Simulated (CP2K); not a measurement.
# Short convergence ladders for Sn (Imma, 2 atoms in the cell)

```xyz
2
Lattice="4.4317 0.0000 0.0000 -3.2839 2.9759 0.0000 -0.5739 -1.4879 4.1348" Properties=species:S:1:pos:R:3 pbc="T T T"
Sn    -1.6240     1.5346     2.0674
Sn     0.0000     0.0000     0.0000
```

Base method: CP2K 2026.2 with PBE, GPW, DZVP-MOLOPT-SR-GTH basis, GTH-PBE potentials (GTH_POTENTIALS).

Base settings: CUTOFF = 400 Ry; REL_CUTOFF = 50 Ry; SMEAR/METHOD = GAUSSIAN; SIGMA = 0.1 eV; KPOINTS/SCHEME = MONKHORST-PACK 5 5 5; XC_FUNCTIONAL = PBE; Sn/BASIS_SET = DZVP-MOLOPT-SR-GTH; Sn/POTENTIAL = GTH-PBE-q4; METHOD = GPW; EPS_DEFAULT = 1e-10.

**The k-point mesh at a smearing width of 0.02 eV**

In this ladder: SIGMA = 0.02 eV. Moved along: GAMMA_CENTERED.

Only quantities that move along the ladder and can be compared are tabulated.

```tsv
KPOINTS/SCHEME	free energy less the last step's (meV/atom)	pressure (GPa)	largest difference of a force vector from the last step's (eV/Å)
MONKHORST-PACK 4 4 4	45.35	3.26	0.013
MONKHORST-PACK 5 5 5	5.23	3.91	0.013
MONKHORST-PACK 6 6 6	9.49	3.35	0.006
MONKHORST-PACK 7 7 7	-12.93	3.19	0.034
MONKHORST-PACK 9 9 9	6.25	3.47	0.001
MONKHORST-PACK 11 11 11	1.22	3.47	0.008
MONKHORST-PACK 13 13 13	0.00	3.37	0.000
```

Coarsest KPOINTS/SCHEME that holds the pressure within 0.5 GPa of the last step, with all finer ones: MONKHORST-PACK 6 6 6; the step before is off by 0.54 GPa.

Coarsest KPOINTS/SCHEME that holds the forces within 0.02 eV/Å of the last step, with all finer ones: MONKHORST-PACK 9 9 9; the step before is off by 0.034 eV/Å.

Coarsest KPOINTS/SCHEME that holds the free energy within 2 meV/atom: not settled: the last two steps still differ by 1.2 meV/atom, over half the tolerance, so the ladder does not show it.

**The width of Fermi-Dirac smearing**

In this ladder: SMEAR/METHOD = FERMI_DIRAC; SIGMA = default; KPOINTS/SCHEME = MONKHORST-PACK 8 8 8; GAMMA_CENTERED = T.

Narrow widths need finer meshes than wide ones, so the last steps can hold mesh noise.

Only quantities that move along the ladder and can be compared are tabulated; pressure and forces are left out, as mesh noise rules them at narrow widths.

| ELECTRONIC_TEMPERATURE | free energy less the last step's (meV/atom) | energy extrapolated to zero width less the last step's (meV/atom) |
|---|---|---|
| 11604.5 K | -828.09 | -3.96 |
| 5802.26 K | -207.28 | -3.84 |
| 3481.36 K | -75.78 | -3.93 |
| 2320.9 K | -34.03 | -2.22 |
| 1160.45 K | -7.26 | -0.10 |
| 580.23 K | 0.00 | 0.00 |

Widest ELECTRONIC_TEMPERATURE that holds the free energy within 5 meV/atom: not settled: the last two steps still differ by 7.3 meV/atom, over half the tolerance, so the ladder does not show it.

Widest ELECTRONIC_TEMPERATURE that holds the energy extrapolated to zero width within 0.5 meV/atom of the last step, with all finer ones: 1160.45 K; the step before is off by 2.2 meV/atom.

The extrapolation to zero width removes most of the smearing's effect on the energy.

**The width of cold smearing**

In this ladder: SMEAR/METHOD = MARZARI_VANDERBILT; KPOINTS/SCHEME = MONKHORST-PACK 8 8 8; GAMMA_CENTERED = T.

Narrow widths need finer meshes than wide ones, so the last steps can hold mesh noise.

Only quantities that move along the ladder and can be compared are tabulated; pressure and forces are left out, as mesh noise rules them at narrow widths.

| SIGMA | free energy less the last step's (meV/atom) |
|---|---|
| 1 eV | 4.87 |
| 0.5 eV | -2.22 |
| 0.3 eV | -0.66 |
| 0.2 eV | 0.00 |
| 0.1 eV | 0.12 |
| 0.05 eV | 0.00 |

Widest SIGMA that holds the free energy within 2 meV/atom of the last step, with all finer ones: 0.3 eV; the step before is off by 2.2 meV/atom.

On the base run: the starting cell has typed, rounded lattice constants, without a prior relaxation at this level. Its lattice was rescaled by up to half a per cent. One atom was moved a little off its site on purpose. Values carry the incompleteness of an atom-centred basis. In the base run, with a pressure of about 4 GPa the cell is away from its equilibrium volume at this level. Without a gap this mesh is coarse (it stands for a supercell whose shortest vector is 16 Å).

Left out of this page: 4 runs of the series outside the window shown, repeating another row's setting, or not comparable.
